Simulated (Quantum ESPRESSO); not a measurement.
A self-consistent single point of LaHfF7 (P2_1, 18 atoms in the cell) with Quantum ESPRESSO.

Level of theory: PBEsol, GBRV 1.5 ultrasoft (PBESOL) pseudopotentials (plane waves; Quantum ESPRESSO).

```yaml
crystal:
  lattice:
    - [6.31707, 0.00000, 0.00000]
    - [0.00000, 5.80841, 0.00000]
    - [-1.76798, 0.00000, 8.29612]
  atoms:
    - { symbol: La, position: [0.66182, 0.20079, 0.68727] }
    - { symbol: La, position: [0.33818, 0.70079, 0.31273] }
    - { symbol: Hf, position: [0.80704, 0.21124, 0.22217] }
    - { symbol: Hf, position: [0.19296, 0.71124, 0.77783] }
    - { symbol: F, position: [0.43471, 0.36823, 0.46754] }
    - { symbol: F, position: [0.56529, 0.86823, 0.53246] }
    - { symbol: F, position: [0.95064, 0.93098, 0.77506] }
    - { symbol: F, position: [0.04936, 0.43098, 0.22494] }
    - { symbol: F, position: [0.97522, 0.45817, 0.76125] }
    - { symbol: F, position: [0.02478, 0.95817, 0.23875] }
    - { symbol: F, position: [0.44310, 0.50011, 0.78566] }
    - { symbol: F, position: [0.55690, 0.00011, 0.21434] }
    - { symbol: F, position: [0.75584, 0.20122, 0.98346] }
    - { symbol: F, position: [0.24416, 0.70122, 0.01654] }
    - { symbol: F, position: [0.85714, 0.21901, 0.46210] }
    - { symbol: F, position: [0.14286, 0.71901, 0.53790] }
    - { symbol: F, position: [0.38437, 0.98660, 0.78844] }
    - { symbol: F, position: [0.61563, 0.48660, 0.21156] }
```

Reference input (self-consistent single point, DFT, PBEsol, plane waves, GBRV 1.5 ultrasoft (PBESOL) pseudopotentials): ecutwfc = 40 Ry; ecutrho = 320 Ry; occupations = smearing; smearing = fd; degauss = 0.00147 Ry; potentials = {La: la_pbesol_v1.uspp.F.UPF, Hf: hf_pbesol_v1.uspp.F.UPF, F: f_pbesol_v1.4.uspp.F.UPF}; K_POINTS = automatic 3 3 2 0 0 0; conv_thr = 1e-10 Ry; mixing_beta = 0.4. This run's input differs from it in these lines:

```diff
@@ -19,3 +19,3 @@
 &ELECTRONS
-    conv_thr = 1.0d-10
+    conv_thr = 7.3e-03
     mixing_beta = 0.4
```

The program printed (abridged):

```
     Self-consistent Calculation

     iteration #  1     ecut=    40.00 Ry     beta= 0.40

     Threshold (ethr) on eigenvalues was too large:
     Diagonalizing with lowered threshold

     negative rho (up, down):  3.729E-01 0.000E+00

     total energy              =   -1203.50164441 Ry
     estimated scf accuracy    <       1.08071235 Ry

     iteration #  2     ecut=    40.00 Ry     beta= 0.40

     negative rho (up, down):  3.689E-01 0.000E+00

     total energy              =   -1203.65135145 Ry
     estimated scf accuracy    <       0.16102005 Ry

     iteration #  3     ecut=    40.00 Ry     beta= 0.40

     negative rho (up, down):  3.634E-01 0.000E+00

     total energy              =   -1203.65805115 Ry
     estimated scf accuracy    <       0.03348946 Ry

     iteration #  4     ecut=    40.00 Ry     beta= 0.40

     negative rho (up, down):  3.617E-01 0.000E+00
     End of self-consistent calculation

     the Fermi energy is     4.8569 ev

!    total energy              =   -1203.66145868 Ry
     estimated scf accuracy    <       0.00344239 Ry
     smearing contrib. (-TS)   =       0.00000000 Ry
     internal energy E=F+TS    =   -1203.66145868 Ry

     convergence has been achieved in   4 iterations

     negative rho (up, down):  3.617E-01 0.000E+00

     Forces acting on atoms (cartesian axes, Ry/au):

     atom    1 type  1   force =    -0.00210773   -0.00210707   -0.00592942
     atom    2 type  1   force =     0.00210773   -0.00210707    0.00592942
     atom    3 type  2   force =    -0.00103958   -0.00081573    0.00257455
     atom    4 type  2   force =     0.00103958   -0.00081573   -0.00257455
     atom    5 type  3   force =     0.00311145    0.00344852    0.00245784
   [... lines left out ...]
     Total force =     0.014989     Total SCF correction =     0.035539
   [... lines left out ...]

     negative rho (up, down):  3.617E-01 0.000E+00
          total   stress  (Ry/bohr**3)                   (kbar)     P=       47.89
   0.00032592   0.00000000  -0.00000036           47.95        0.00       -0.05
   0.00000000   0.00033514   0.00000000            0.00       49.30        0.00
  -0.00000036   0.00000000   0.00031566           -0.05        0.00       46.43

   JOB DONE.
```

The run converged in 4 iterations. Against the reference run the free energy is nearly the same (within 1 meV/atom), the pressure goes from -0.44 to 4.79 GPa, the largest force looks nearly unchanged (0.166 to 0.171 eV/Å) but sits on La instead of F, as forces on single atoms change strongly, and the gap on the mesh goes from 6.707 to 6.654 eV. The full log also holds: “SCF correction compared to forces is large: reduce conv_thr to get better values”.

The starting cell comes from a database of computed structures (which also holds hypothetical and non-ambient phases and stackings), without a prior relaxation at this level. Spin-orbit coupling is off. The pressure of about 5 GPa comes from the loose conv_thr, not from the cell: the tightly converged reference gives -0.44 GPa.

Cost on one core of a shared machine: roughly 2 min.
